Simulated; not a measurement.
The parent structure is BeTe in the zinc blende structure (space group F-43m, No. 216; a = 5.664 Å). Axes: x, y, z lie along the cube axes.

Method: DFT with PBE, PAW potentials and a 420 eV plane-wave cutoff, no spin-orbit coupling, earlier PAW set.

Before the change:

| Property | Value |
|---|---|
| Smallest direct gap | 3.64 eV |
| Valence-band top at Γ | 0.00, 0.00, 0.00 eV |
| Pressure | 0.01 GPa |

Modification: uniaxial strain ε_yy = −2.26 %, all other strain components held at zero, atoms relaxed at fixed cell.

Q: What happens to the energy relative to the base, smallest direct gap, valence-band top at Γ, hole mass and pressure?

A: The energy goes up by 3.6 meV/atom; the smallest direct gap shrinks by 0.125 eV to 3.52 eV; the valence-band top at Γ (three highest levels, from the VBM) becomes 0.00, -0.12, -0.12 eV (base: 0.00, 0.00, 0.00 eV); the hole mass amounts to 0.20 mₑ along y, 0.33 mₑ across (at Γ); the pressure (mean of the normal stresses, compression positive) goes up by 1.348 GPa, from 0.01 GPa to 1.35 GPa.

Spin-orbit coupling, missing from the scalar runs, can matter with Te. Effective masses come from finite differences of ±0.01 Å⁻¹. Whether these cells are dynamically stable was not tested.
